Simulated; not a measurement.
Start of a relaxation of Au-slab on GaN(0001), H below, bare-slab (a run towards one local minimum of the spacing) (the planes next to the gap being Ga below and Au above; layers strained to one cell):

```xyz
37
Lattice="5.5433 0.0000 0.0000 -2.7717 4.8007 0.0000 0.0000 0.0000 34.3330" Properties=species:S:1:pos:R:3 pbc="T T T"
N      0.9239     1.6002    10.0500
N      0.9239     4.8007    10.0500
N     -1.8478     3.2004    10.0500
Ga    -0.9239     4.8007    10.7205
Ga     1.8478     3.2004    10.7205
Ga    -0.9239     1.6002    10.7205
N     -0.9239     4.8007    12.6805
N      1.8478     3.2004    12.6805
N     -0.9239     1.6002    12.6805
Ga     0.9239     1.6002    13.3509
Ga     0.9239     4.8007    13.3509
Ga    -1.8478     3.2004    13.3509
N      0.9239     1.6002    15.3109
N      0.9239     4.8007    15.3109
N     -1.8478     3.2004    15.3109
Ga    -0.9239     4.8007    15.9814
Ga     1.8478     3.2004    15.9814
Ga    -0.9239     1.6002    15.9814
H      0.9239     1.6002     9.0000
H      0.9239     4.8007     9.0000
H     -1.8478     3.2004     9.0000
Au     0.0000     0.0000    18.2314
Au    -1.3858     2.4003    18.2314
Au     2.7717     0.0000    18.2314
Au     1.3858     2.4003    18.2314
Au     0.0000     1.6002    20.5985
Au    -1.3858     4.0005    20.5985
Au     2.7717     1.6002    20.5985
Au     1.3858     4.0005    20.5985
Au     1.3858     0.8001    22.9657
Au     0.0000     3.2004    22.9657
Au     4.1575     0.8001    22.9657
Au     2.7717     3.2004    22.9657
Au     0.0000     0.0000    25.3328
Au    -1.3858     2.4003    25.3328
Au     2.7717     0.0000    25.3328
Au     1.3858     2.4003    25.3328
```

Level of theory: PBE+D3(BJ) (plane waves to 420 eV, PAW). Spin–orbit coupling is left out. Its k-point mesh 7×7×1, Fermi–Dirac width 0.05 eV. A dipole correction is on.

Held fixed: the whole cell; x and y of atoms 30, 31, 32, 33, 34, 35, 36, 37 are held; free forces relaxed under 0.02 eV/Å.

### Question
What does it relax into, and how much energy is released?

### Answer
The energy falls by 1.431 eV, and the end has space group P3, which the start had and the run cannot lower; the largest move of an atom within the cell is 0.583 Å (Au34).

```xyz
37
Lattice="5.5433 0.0000 0.0000 -2.7717 4.8007 0.0000 0.0000 0.0000 34.3330" Properties=species:S:1:pos:R:3 pbc="T T T"
N      0.9240     1.6004     9.8532
N      0.9237     4.8007     9.8532
N     -1.8477     3.2002     9.8532
Ga    -0.9243     4.8006    10.5298
Ga     1.8479     3.2008    10.5298
Ga    -0.9237     1.5999    10.5298
N     -0.9250     4.8006    12.4346
N      1.8483     3.2014    12.4346
N     -0.9233     1.5993    12.4346
Ga     0.9251     1.6020    13.1610
Ga     0.9217     4.8008    13.1610
Ga    -1.8468     3.1985    13.1610
N      0.9287     1.6085    15.0692
N      0.9143     4.8007    15.0692
N     -1.8431     3.1921    15.0692
Ga    -0.9431     4.8006    15.8268
Ga     1.8573     3.2171    15.8268
Ga    -0.9142     1.5836    15.8268
H      0.9242     1.6006     8.8258
H      0.9234     4.8007     8.8258
H     -1.8476     3.2000     8.8258
Au     0.0000     0.0000    17.9819
Au    -1.3814     2.3931    18.2317
Au     2.7631    -0.0002    18.2317
Au     1.3899     2.4078    18.2317
Au     0.0094     1.5974    20.7626
Au    -1.3930     3.9938    20.7626
Au     2.7717     1.6002    20.7949
Au     1.3836     4.0101    20.7626
Au     1.3858     0.8001    23.3197
Au     0.0000     3.2004    23.3182
Au     4.1575     0.8001    23.3197
Au     2.7717     3.2004    23.3197
Au     0.0000     0.0000    25.9154
Au    -1.3858     2.4003    25.9143
Au     2.7717     0.0000    25.9143
Au     1.3858     2.4003    25.9143
```
